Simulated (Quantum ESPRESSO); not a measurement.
**Worked example: self-consistent single point of Hf3N4 (I-43d, 14 atoms in the cell) in Quantum ESPRESSO**

Computed with PBE, SSSP 1.1.2 precision (PBE) pseudopotentials (plane waves; Quantum ESPRESSO).

The input file:

```fortran
&control
 calculation = 'scf'
 prefix = 'scf'
 outdir = './work'
 pseudo_dir = './'
 verbosity = 'high'
 tprnfor = .true.
 tstress = .true.
/
&system
 ibrav = 0
 nat = 14
 ntyp = 2
 ecutwfc = 75
 occupations = 'fixed'
 nbnd = 58
/
&electrons
 conv_thr = 1.0d-10
/
ATOMIC_SPECIES
Hf   178.4900  Hf-sp.oncvpsp.upf
N     14.0070  N.oncvpsp.upf
ATOMIC_POSITIONS crystal
Hf    0.87500000    0.25000000    0.12500000
Hf    0.75000000    0.37500000    0.62500000
Hf    0.62500000    0.75000000    0.37500000
Hf    0.25000000    0.12500000    0.87500000
Hf    0.12500000    0.87500000    0.25000000
Hf    0.37500000    0.62500000    0.75000000
N     0.50000000    0.00000000    0.63366000
N     0.00000000    0.13366000    0.50000000
N     0.86634000    0.86634000    0.86634000
N     0.13366000    0.50000000    0.00000000
N     0.00000000    0.63366000    0.50000000
N     0.50000000    0.00000000    0.13366000
N     0.63366000    0.50000000    0.00000000
N     0.36634000    0.36634000    0.36634000
K_POINTS automatic
5 5 5  0 0 0
CELL_PARAMETERS angstrom
  -3.40757700     3.40757700     3.40757700
   3.40757700    -3.40757700     3.40757700
   3.40757700     3.40757700    -3.40757700
```

Log, with long lists cut:

```
     Message from routine setup:
     using ibrav=0 with symmetry is DISCOURAGED, use correct ibrav instead
     G-vector sticks info
     --------------------
     sticks:   dense  smooth     PW     G-vecs:    dense   smooth      PW
     Sum        2797    2797    769                93723    93723   13451

     bravais-lattice index     =            0
     lattice parameter (alat)  =      11.1533  a.u.
     unit-cell volume          =    1068.0550 (a.u.)^3
     number of atoms/cell      =           14
     number of atomic types    =            2
     number of electrons       =       112.00
     number of Kohn-Sham states=           58
     kinetic-energy cutoff     =      75.0000  Ry
     charge density cutoff     =     300.0000  Ry
     scf convergence threshold =      1.0E-10
     mixing beta               =       0.7000
     number of iterations used =            8  plain     mixing
     Exchange-correlation= PBE
                           (   1   4   3   4   0   0   0)

     crystal axes: (cart. coord. in units of alat)
               a(1) = (  -0.577350   0.577350   0.577350 )
               a(2) = (   0.577350  -0.577350   0.577350 )
               a(3) = (   0.577350   0.577350  -0.577350 )

     reciprocal axes: (cart. coord. in units 2 pi/alat)
               b(1) = (  0.000000  0.866025  0.866025 )
               b(2) = (  0.866025  0.000000  0.866025 )
               b(3) = (  0.866025  0.866025  0.000000 )

     ./Hf-sp.oncvpsp.upf
     Pseudo is Norm-conserving + core correction, Zval = 12.0
     Using radial grid of 1656 points,  8 beta functions with:

     ./N.oncvpsp.upf
     Pseudo is Norm-conserving + core correction, Zval =  5.0
     Using radial grid of 1058 points,  4 beta functions with:

     atomic species   valence    mass     pseudopotential
     Hf               12.00   178.49000     Hf( 1.00)
     N                 5.00    14.00700     N ( 1.00)

   [... lines left out ...]
        12        N      tau(  12) = (  0.5000000  0.0000000  0.1336600  )
        13        N      tau(  13) = (  0.6336600  0.5000000  0.0000000  )
        14        N      tau(  14) = (  0.3663400  0.3663400  0.3663400  )

     number of k points=    10
                       cart. coord. in units 2pi/alat
        k(    1) = (   0.0000000   0.0000000   0.0000000), wk =   0.0160000
        k(    2) = (   0.1732051   0.1732051   0.0000000), wk =   0.1920000
        k(    3) = (   0.3464102   0.3464102   0.0000000), wk =   0.1920000
        k(    4) = (   0.3464102   0.1732051   0.1732051), wk =   0.3840000
        k(    5) = (   0.5196152   0.3464102   0.1732051), wk =   0.3840000
        k(    6) = (   0.3464102   0.3464102   0.3464102), wk =   0.1280000
        k(    7) = (   0.0000000   0.0000000   0.3464102), wk =   0.0960000
        k(    8) = (   0.0000000  -0.1732051   0.5196152), wk =   0.3840000
        k(    9) = (  -0.6928203  -0.1732051  -0.1732051), wk =   0.1280000
        k(   10) = (   0.0000000   0.0000000   0.6928203), wk =   0.0960000

     Dense  grid:    93723 G-vectors     FFT dimensions: (  64,  64,  64)

     Initial potential from superposition of free atoms

     starting charge     111.9888, renormalised to     112.0000
     Self-consistent Calculation

     iteration #  1     ecut=    75.00 Ry     beta= 0.70
     Davidson diagonalization with overlap

---- Real-time Memory Report at c_bands before calling an iterative solver
           256 MiB given to the printing process from OS
           209 MiB allocation reported by mallinfo(arena+hblkhd)
------------------
     ethr =  1.00E-02,  avg # of iterations =  2.0

     total energy              =    -841.74483215 Ry
     estimated scf accuracy    <       5.36558206 Ry

     iteration #  2     ecut=    75.00 Ry     beta= 0.70
     Davidson diagonalization with overlap

---- Real-time Memory Report at c_bands before calling an iterative solver
           284 MiB given to the printing process from OS
           250 MiB allocation reported by mallinfo(arena+hblkhd)
------------------
     ethr =  4.79E-03,  avg # of iterations =  5.5

     total energy              =    -842.88884561 Ry
     estimated scf accuracy    <      10.66258541 Ry

     iteration #  3     ecut=    75.00 Ry     beta= 0.70
   [... lines left out ...]
------------------
     ethr =  4.79E-03,  avg # of iterations =  4.8

     total energy              =    -844.27848119 Ry
     estimated scf accuracy    <       0.27161320 Ry

   [... 16 blocks of this kind left out ...]

     iteration # 20     ecut=    75.00 Ry     beta= 0.70
     Davidson diagonalization with overlap

---- Real-time Memory Report at c_bands before calling an iterative solver
           308 MiB given to the printing process from OS
           285 MiB allocation reported by mallinfo(arena+hblkhd)
------------------
     ethr =  4.70E-12,  avg # of iterations =  2.0

     total energy              =    -844.55731982 Ry
     estimated scf accuracy    <          7.5E-10 Ry

     iteration # 21     ecut=    75.00 Ry     beta= 0.70
     Davidson diagonalization with overlap

---- Real-time Memory Report at c_bands before calling an iterative solver
           308 MiB given to the printing process from OS
           285 MiB allocation reported by mallinfo(arena+hblkhd)
------------------
     ethr =  6.72E-13,  avg # of iterations =  4.1
     End of self-consistent calculation

          k = 0.0000 0.0000 0.0000 ( 11849 PWs)   bands (ev):

   -46.2221 -46.1794 -46.1794 -46.1794 -46.1631 -46.1631 -15.1810 -15.1810
   -15.1810 -15.1035 -15.1020 -15.1020 -15.1020 -14.7905 -14.7905 -14.7852
   -14.7852 -14.7852 -14.6167 -14.6167 -14.6167 -14.5899 -14.5899 -14.5899
    -0.0673   1.4803   2.6641   2.6641   2.6641   2.7882   2.7882   2.7882
     9.5306   9.5306   9.5306   9.6077   9.6077  10.9388  10.9388  11.0185
    12.3755  12.3755  12.3755  12.9183  12.9183  12.9183  13.1303  14.0105
    14.0105  14.0105  14.2859  14.2859  14.2859  15.5840  15.5840  15.5840
    16.6831  16.6831

     occupation numbers
     1.0000   1.0000   1.0000   1.0000   1.0000   1.0000   1.0000   1.0000
     1.0000   1.0000   1.0000   1.0000   1.0000   1.0000   1.0000   1.0000
     1.0000   1.0000   1.0000   1.0000   1.0000   1.0000   1.0000   1.0000
     1.0000   1.0000   1.0000   1.0000   1.0000   1.0000   1.0000   1.0000
     1.0000   1.0000   1.0000   1.0000   1.0000   1.0000   1.0000   1.0000
     1.0000   1.0000   1.0000   1.0000   1.0000   1.0000   1.0000   1.0000
     1.0000   1.0000   1.0000   1.0000   1.0000   1.0000   1.0000   1.0000
     0.0000   0.0000

          k = 0.1732 0.1732 0.0000 ( 11711 PWs)   bands (ev):

   -46.2175 -46.1820 -46.1798 -46.1797 -46.1643 -46.1632 -15.2002 -15.1926
   -15.1555 -15.1443 -15.0572 -15.0429 -15.0156 -14.8903 -14.8417 -14.7829
   -14.7255 -14.7027 -14.6816 -14.6490 -14.6420 -14.6112 -14.5934 -14.5890
     0.1872   1.5680   2.4423   2.5601   2.6193   2.6876   2.7138   2.7188
     9.2453   9.5140   9.9067  10.1313  10.2877  11.0134  11.0763  11.1234
    12.1811  12.1923  12.3785  12.8744  12.8961  12.9276  12.9695  13.7561
    13.7767  13.8612  13.8817  13.9290  14.3007  14.8316  15.2114  15.4398
    17.1421  17.2353

     occupation numbers
     1.0000   1.0000   1.0000   1.0000   1.0000   1.0000   1.0000   1.0000
     1.0000   1.0000   1.0000   1.0000   1.0000   1.0000   1.0000   1.0000
     1.0000   1.0000   1.0000   1.0000   1.0000   1.0000   1.0000   1.0000
     1.0000   1.0000   1.0000   1.0000   1.0000   1.0000   1.0000   1.0000
   [... lines left out ...]
     highest occupied, lowest unoccupied level (ev):    15.5840   16.6831
!    total energy              =    -844.55731982 Ry
   [... lines left out ...]
     atom    2 type  1   force =     0.00000000   -0.00000000    0.00000000
     atom    3 type  1   force =     0.00000000    0.00000000    0.00000000
     atom    4 type  1   force =    -0.00000000    0.00000000   -0.00000000
     atom    5 type  1   force =     0.00000000    0.00000000    0.00000000
     atom    6 type  1   force =     0.00000000   -0.00000000   -0.00000000
     atom    7 type  2   force =    -0.00610346   -0.00610346    0.00610346
     atom    8 type  2   force =    -0.00610346    0.00610346   -0.00610346
     atom    9 type  2   force =     0.00610346    0.00610346    0.00610346
     atom   10 type  2   force =     0.00610346   -0.00610346   -0.00610346
     atom   11 type  2   force =    -0.00610346    0.00610346   -0.00610346
     atom   12 type  2   force =    -0.00610346   -0.00610346    0.00610346
     atom   13 type  2   force =     0.00610346   -0.00610346   -0.00610346
     atom   14 type  2   force =     0.00610346    0.00610346    0.00610346

     Total force =     0.029901     Total SCF correction =     0.000002

          total   stress  (Ry/bohr**3)                   (kbar)     P=     -103.54
  -0.00070385   0.00000000   0.00000000         -103.54        0.00        0.00
   0.00000000  -0.00070385   0.00000000            0.00     -103.54        0.00
   0.00000000   0.00000000  -0.00070385            0.00        0.00     -103.54

   JOB DONE.
```

The run converged in 21 iterations.

The starting cell comes from a database of computed structures (which also holds hypothetical and non-ambient phases and stackings), without a prior relaxation at this level. Its lattice was rescaled by a random factor within 2.5 % of one. Spin-orbit coupling is off. With a pressure of about -10 GPa the cell is away from its equilibrium volume at this level.

Cost on one core of a shared machine: roughly 4 min.
